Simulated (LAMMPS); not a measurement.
Pressure dependence of liquid Cu at 1770 K, started from the melt.

Computed with MD with a machine-learned potential, pair style snap, file Cu_Zuo_JPCA2020.quadratic.snap (LAMMPS).

```
P (GPa)   state                  volume       coordination number  self-diffusion coefficient of Cu (not corrected for cell size)
-------  ------  ----------------------  ------------------------  --------------------------------------------------------------
0        liquid    14.66 ± 0.03 Å³/atom  12.0 (counted to 3.50 Å)                                       (7.3 ± 0.4) × 10^-5 cm²/s
2        liquid  14.084 ± 0.008 Å³/atom  12.7 (counted to 3.54 Å)                                       (7.2 ± 0.3) × 10^-5 cm²/s
5        liquid  13.522 ± 0.006 Å³/atom  13.1 (counted to 3.54 Å)                                       (5.1 ± 0.2) × 10^-5 cm²/s
```

Caution: a run this short can hold a crystal over, or a liquid under, the potential's own melting point, which these runs don't give.

Estimate the isothermal bulk modulus at zero pressure. A parabola P(ln V) through the three points gives −dP/d ln V = 38 GPa at zero pressure.

States go by the mean squared displacement: a species diffuses where it passes 1.5 Å², still rises and gives D over 1e-6 cm²/s; a crystal has left its structure where atoms lie 0.35 Å off their sites on average or a cubic box changes its shape by 3 %, or the axial ratios of another lie 8 % off the starting cell's, which the potential's own relaxation can also do.

Errors of D are the spread over four groups of atoms in one short run; a floor of about 5 %, a picked value, is safer.

Uncertainties are statistical and leave out the potential's own error.
